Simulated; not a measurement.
```yaml
crystal:
  lattice:
    - [18.50000, 0.00000, 0.00000]
    - [0.00000, 18.50000, 0.00000]
    - [0.00000, 0.00000, 2.55577]
  atoms:
    - { symbol: Cu, position: [0.27502, 0.27502, 0.00000] }
    - { symbol: Cu, position: [0.26402, 0.38719, 0.50000] }
    - { symbol: Cu, position: [0.26691, 0.50000, 0.00000] }
    - { symbol: Cu, position: [0.26402, 0.61281, 0.50000] }
    - { symbol: Cu, position: [0.27502, 0.72498, 0.00000] }
    - { symbol: Cu, position: [0.38719, 0.26402, 0.50000] }
    - { symbol: Cu, position: [0.38239, 0.38239, 0.00000] }
    - { symbol: Cu, position: [0.38337, 0.50000, 0.50000] }
    - { symbol: Cu, position: [0.38239, 0.61761, 0.00000] }
    - { symbol: Cu, position: [0.38719, 0.73598, 0.50000] }
    - { symbol: Cu, position: [0.50000, 0.26691, 0.00000] }
    - { symbol: Cu, position: [0.50000, 0.38337, 0.50000] }
    - { symbol: Cu, position: [0.50000, 0.50000, 0.00000] }
    - { symbol: Cu, position: [0.50000, 0.61663, 0.50000] }
    - { symbol: Cu, position: [0.50000, 0.73309, 0.00000] }
    - { symbol: Cu, position: [0.61281, 0.26402, 0.50000] }
    - { symbol: Cu, position: [0.61761, 0.38239, 0.00000] }
    - { symbol: Cu, position: [0.61663, 0.50000, 0.50000] }
    - { symbol: Cu, position: [0.61761, 0.61761, 0.00000] }
    - { symbol: Cu, position: [0.61281, 0.73598, 0.50000] }
    - { symbol: Cu, position: [0.72498, 0.27502, 0.00000] }
    - { symbol: Cu, position: [0.73598, 0.38719, 0.50000] }
    - { symbol: Cu, position: [0.73309, 0.50000, 0.00000] }
    - { symbol: Cu, position: [0.73598, 0.61281, 0.50000] }
    - { symbol: Cu, position: [0.72498, 0.72498, 0.00000] }
```

Calculation: PBE (plane waves to 420 eV, PAW). Mesh 1×1×18. No spin polarisation. Periodic along z alone, with about 11 Å of vacuum beside it. A model structure. It keeps the symmetry and period of its start, so it need not be a minimum against all distortions. Buckling under compression is shut out by symmetry and the short period.

Problem. Say what this body is, and give its properties.

Solution. Bare Cu wire along [100], 25 atoms a period. An idealised model, cut from the bulk lattice.
- largest distance between nuclei across the axis: 11.77 Å
- energy over the bulk Cu: +405 meV/atom
- PBE gap: none (under 0.01 eV)
- crossings of the Fermi level between Γ and the zone edge (49 points): 19, each for both spins (ideal conductance 19 × 2e²/h)
- work function (PBE): 4.59 eV
- axial stiffness dF/dε: 130 nN
